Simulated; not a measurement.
The starting structures come from a database of crystals and need not be the phases stable at ambient conditions.

 Where the default PAW files enter, the runs use the earlier of the program's two default sets.

# Evanescent states of CdCl2 (R-3m, not sure to be the ambient phase, 3 atoms a cell, 25.2 Å³ an atom) along the normal of (101)

Method: PBEsol (plane waves, PAW).

No gap correction and no spin-orbit coupling.

Energies count from the valence-band top; κ is the least over a 8×6 mesh across the current.

```
E (eV)  κ (1/Å)  where
------  -------  -----
0.08      0.160  off Γ
0.24      0.213  off Γ
0.40      0.250  off Γ
0.56      0.273  off Γ
0.72      0.291  off Γ
0.88          ?  off Γ
1.04          ?  off Γ
1.20          ?  off Γ
1.36          ?      Γ
1.52          ?      Γ
1.68          ?      Γ
1.84          ?      Γ
2.00          ?      Γ
2.16          ?      Γ
2.32          ?      Γ
2.48          ?      Γ
2.64      0.225      Γ
2.80      0.201      Γ
2.96      0.171      Γ
3.12      0.129      Γ
3.28      0.055      Γ
```

**Question.** What belongs in the gaps?

**Answer.** 
- 0.88, κ (1/Å): 0.306
- 1.04, κ (1/Å): 0.317
- 1.20, κ (1/Å): 0.326
- 1.36, κ (1/Å): 0.323
- 1.52, κ (1/Å): 0.312
- 1.68, κ (1/Å): 0.304
- 1.84, κ (1/Å): 0.295
- 2.00, κ (1/Å): 0.286
- 2.16, κ (1/Å): 0.274
- 2.32, κ (1/Å): 0.260
- 2.48, κ (1/Å): 0.244
